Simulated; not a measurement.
Effect of biaxial strain +1.46 %, plane normal [001], relaxed out of plane on GaSe

Take GaSe (space group R3m, No. 160; a cell from a computed database, its experimental status unchecked; layered, stacked along the Cartesian z axis) as the base.

```
CELL_PARAMETERS angstrom
      1.88599     1.08888     7.93155
     -1.88599     1.08888     7.93155
      0.00000    -2.17775     7.93155
ATOMIC_POSITIONS crystal
  Ga 0.05153 0.05153 0.05153
  Ga 0.94884 0.94884 0.94884
  Se 0.76761 0.76761 0.76761
  Se 0.56600 0.56600 0.56600
```

Cartesian axes are those of the cell as printed.

Now apply this change: biaxial strain +1.46 %, plane normal [001], relaxed out of plane (Cartesian); in-plane vectors clamped, the third vector and the atoms free.

Computed with plane-wave PAW DFT at the PBE-D3(BJ) level (unnamed code 420 eV), no spin-orbit coupling, earlier PAW set. k-mesh 10×10×10 (Γ-centred); smearing 0.05 eV (Fermi–Dirac).

Volume per atom: 24.92 Å³ (base 24.43 Å³)
Space group: R3m (No. 160) (base R3m (No. 160))
Shortest interatomic distance: 2.446 Å (base 2.444 Å)
Energy relative to the base (free energy F): +3.4 meV/atom
Pressure (mean of the normal stresses, compression positive): -1.00 GPa (base 0.00 GPa)
Band gap: 0.47 eV (base 0.81 eV)
Gap character: direct at T (base direct at T)
Width of the top valence band: 2.33 eV (base 2.31 eV)
Electron mass: 0.062 mₑ along k, 0.11 mₑ across (at T) (base 0.092 mₑ along k, 0.12 mₑ across (at T))
Valley order (the lowest conduction-band minima on the path, energy above the VBM, named in the base's zone): T (1/2, 1/2, 1/2) 0.47 eV; F (0, 1/2, 1/2) 0.90 eV; L (0, 1/2, 0) 1.01 eV (base T (1/2, 1/2, 1/2) 0.81 eV; F (1/2, 0, 1/2) 1.02 eV; L (0, 0, 1/2) 1.12 eV)
Out-of-plane strain: -0.92 %
Ratio −ε⊥/ε∥: 0.63
Mean in-plane stress (compression positive): -1.5 GPa

Final structure (turned so that z lies along the plane normal):

```yaml
crystal:
  lattice:
    - [3.82705, 0.00000, 0.00000]
    - [1.91352, 3.31432, 0.00000]
    - [1.91352, -1.10477, 7.85873]
  atoms:
    - { symbol: Ga, position: [0.89586, 0.05207, 0.15620] }
    - { symbol: Ga, position: [0.10339, 0.94830, 0.84491] }
    - { symbol: Se, position: [0.46504, 0.76748, 0.30244] }
    - { symbol: Se, position: [0.86773, 0.56613, 0.69840] }
```

Masses are band curvatures over ±0.01 Å⁻¹ around the edge. Along k means along the line from Γ to the band edge. Whether these cells are dynamically stable was not tested.
